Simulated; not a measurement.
For cubic perovskite RbZnF3, PBE (plane waves, PAW) gives:

* **lattice parameter a**: 4.188 Å
* **bulk modulus**: 67.9 GPa
* **cohesive energy**: 3.59 eV/atom
* **band gap at the measured cell**: 3.84 eV

What does HSE06 (plane waves, PAW) give for the same quantities?


- lattice constant a: 4.139 Å (decreases by 1.2 %)
- bulk modulus: 75.4 GPa (increases by 11 %)
- cohesive energy: 3.53 eV/atom (falls by 0.06 eV/atom)
- band gap at the measured cell: 6.31 eV (rises by 2.47 eV)

For comparison: lattice constant a 4.122 Å (measured, temperature not stated, no zero-point or thermal correction; as tabulated in Moreira and Dias (2007), arXiv:cond-mat/0703451).

Changes are worked out from the printed values.

Unless a cell is named, each level is at its own relaxed cell (PBE 14.69, HSE06 14.18 Å³/atom).

Spin–orbit coupling is included only where a level's name says +SOC; with heavier elements it mostly lowers gaps and can invert bands. Density-functional gaps are differences of (generalised) Kohn–Sham levels.

Caveats: the relaxation could not lower the start's symmetry, so the cell can be a saddle point above a distorted one (PBE, HSE06). The program's density-functional and Hartree–Fock values are scalar-relativistic unless marked +SOC, with PAW data made under PBE.
